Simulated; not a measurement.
**A computed series for SiC: response to strain**

Start from SiC (space group P6_3mc, No. 186; a = 3.094 Å, c = 10.129 Å). Axes: x lies along a and z along c of the hexagonal cell.

Strains are applied to the cell and any free atomic positions relax.

Computed with PBE (PAW; 420 eV plane waves; scalar-relativistic without spin-orbit coupling).

Notes on the quantities. energy relative to the base: free energy F; pressure: mean of the normal stresses, compression positive.

```
change                       energy relative to the base  band gap   pressure
---------------------------  ---------------------------  --------  ---------
base                                          0 meV/atom   2.22 eV   0.00 GPa
isotropic strain −1.75 %                    +20 meV/atom   2.23 eV  12.52 GPa
isotropic strain +0.29 %                               ?   2.22 eV          ?
tensor shear ε_yz = −0.20 %                +0.1 meV/atom   2.22 eV   0.00 GPa
```

Question: Some entries are withheld; estimate them.

Answer: 
- isotropic strain +0.29 %, energy relative to the base: +0.5 meV/atom
- isotropic strain +0.29 %, pressure: -1.82 GPa

Whether these cells are dynamically stable was not tested.
